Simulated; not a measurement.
The slab is C(111) 1x1 surface, 12 top atoms, 3 bilayers, bottom bilayer H-capped and fixed, every top atom capped by H; cell 7.5 x 8.7 Å; about 5 Å thick over the host's atoms, 36 atoms held. Level of theory: PBE-D3(BJ) (plane waves to 420 eV, PAW). k mesh 2 x 1 x 1. The slab states were run without spin polarisation. Slab thickness, cell and mesh are as stated and are not converged limits. Energies are static: no zero-point or thermal part.

End point of the saddle search for this step (that it has no second negative curvature is not shown): the surface fragment of SiH4 exchanges a second ligand with a neighbouring C-H group, starting from the surface left by an earlier step (SiH4 exchanges a ligand with a surface C-H group and H2 forms), after H2 has left. Atoms near the reaction:

```
atom     x (Å)   y (Å)  z (Å)
------  ------  ------  -----
C(0)     0.000  -0.001  6.725
C(1)     1.276   2.211  6.720
C(2)     1.262   0.740  6.265
C(3)     0.007   2.905  6.220
C(4)     1.259   0.731  4.687
C(5)     0.001   2.903  4.669
C(6)     0.002   1.452  4.164
C(7)     1.258   3.630  4.156
H(14)   -0.022  -0.014  7.832
H(15)    0.948   2.355  8.430
C(16)   -0.017   4.358  6.688
C(18)    1.253   5.076  6.222
H(30)   -0.066   4.371  7.798
H(31)    1.256   6.534  7.821
C(32)    2.521  -0.001  6.721
C(33)    3.784   2.166  6.680
C(34)    3.776   0.719  6.211
C(35)    2.521   2.894  6.188
C(37)    2.518   2.901  4.656
C(38)    2.515   1.450  4.158
H(46)    2.547  -0.006  7.829
H(47)    3.798   2.149  7.781
C(48)    2.501   4.323  6.736
C(65)   -1.253   2.174  6.708
C(66)   -1.254   0.723  6.224
H(79)   -1.266   2.175  7.815
Si(a0)   1.978   3.668  8.514
H(a1)    0.772   2.619  9.400
H(a2)    3.019   3.023  9.354
H(a4)    1.350   4.750  9.336
```

Q: Which atoms move along the unstable mode, and how sharp is the barrier?

A: 
```json
[
 {"atom": "H(15)", "x": "-0.28", "y": "0.01", "z (unit mode)": "0.74"},
 {"atom": "H(a1)", "x": "-0.19", "y": "-0.30", "z (unit mode)": "0.04"},
 {"atom": "Si(a0)", "x": "0.08", "y": "-0.08", "z (unit mode)": "-0.32"},
 {"atom": "H(a4)", "x": "-0.10", "y": "-0.24", "z (unit mode)": "-0.07"}
]
```
The curvature along the mode is -9.8 eV/Å^2 (its overall sign is arbitrary for the vector); the point lies 3.50 eV over the start.
